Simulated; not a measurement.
YN (Fm-3m): electron mass 0.235 mₑ, hole mass 0.552 mₑ, dielectric constants ε∞ = 9.57 and ε₀ = 77.0, effective LO phonon energy 68 meV (band masses from HSE06 with spin-orbit coupling, rigid bands, cell and atoms relaxed with PBEsol; dielectric constants and zone-centre modes from the program with r2SCAN on its own relaxed cell).

Estimate a shallow donor's binding energy, its radius and the Mott density in the hydrogenic model.

E_d = 13.606 eV × m/ε₀² = 0.539 meV and a = 0.0529 nm × ε₀/m = 17.3 nm; n^(1/3) a = 0.26 gives 3.4e15 cm⁻³. The orbit spans many cells, so the model is sensible.

Bracket the exciton binding energy.

The reduced mass is 0.165 mₑ, which gives 0.378 meV with ε₀ and 24.5 meV with ε∞. Both lie under the phonon energy, so the ions follow and the static value is the better guide.

Isotropic masses (harmonic means over directions) and a parabolic band; the masses carry the functional's gap error.
